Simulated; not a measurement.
# How far PBE and r2SCAN part for CsPbCl3, Pb → Si

Start from CsPbCl$_{3}$ in the cubic perovskite structure (space group Pm-3m, No. 221; a = 5.736 Å).

(Cell as relaxed with PBE.)

Levels (PAW): PBE (420 eV, no SOC); r2SCAN (500 eV, no spin-orbit coupling).

Each level relaxes its own structure.

```csv
base,PBE,r2SCAN
volume per atom,37.74 Å³,36.52 Å³
lattice parameter a,5.736 Å,5.674 Å
band gap,2.21 eV,2.46 eV
```

Perturbation: every Pb is replaced by Si, then cell and atoms are relaxed.

| quantity | PBE | r2SCAN |
|---|---|---|
| lattice parameter a | 5.221 Å | … |
| band gap | zero | … |

Task: What does r2SCAN give?

Result: 
- lattice parameter a, r2SCAN: 5.174 Å
- band gap, r2SCAN: zero

PBE's lattice parameter a lies 0.047 Å above r2SCAN's (0.9 %); the two agree on the band gap. Neither level is exact; r2SCAN is the comparison here, not a measurement.

With Pb present, leaving out spin-orbit coupling can change the band edges. Whether these cells are dynamically stable was not tested. As relaxed here, CsSiCl3 is a hypothetical phase, not in the database extracts checked. The final runs are not spin-polarised. Many cubic perovskites are stable only at high temperature; tilts and polar distortions were not tested. This is not the structure that CsPbCl3 has at room temperature and ambient pressure. The zero or small gap of CsSiCl3 can change with the level of theory.
